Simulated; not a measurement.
**Response to strain in CsSnI3**

Consider CsSnI$_{3}$ in the cubic perovskite structure (space group Pm-3m, No. 221; a = 6.271 Å). Axes: x, y, z lie along the cube axes.

Strains are applied to the cell and any free atomic positions relax.

All numbers come from DFT with PBE, PAW potentials and a 420 eV plane-wave cutoff, no SOC.

Notes on the quantities. pressure: mean of the normal stresses, compression positive; energy relative to the base: free energy F.

```csv
case,pressure,volume per atom,energy relative to the base
base,0.11 GPa,49.33 Å³,0 meV/atom
uniaxial strain ε_zz = +0.60 %,0.02 GPa,49.63 Å³,0.0 meV/atom
uniaxial strain ε_zz = +1.20 %,-0.07 GPa,49.92 Å³,+0.4 meV/atom
uniaxial strain ε_zz = +1.80 %,-0.15 GPa,50.22 Å³,+1.1 meV/atom
uniaxial strain ε_zz = +2.40 %,-0.23 GPa,50.51 Å³,+2.2 meV/atom
uniaxial strain ε_zz = +3.00 %,-0.30 GPa,50.81 Å³,+3.6 meV/atom
```

Whether these cells are dynamically stable was not tested. Many cubic perovskites are stable only at high temperature; tilts and polar distortions were not tested.
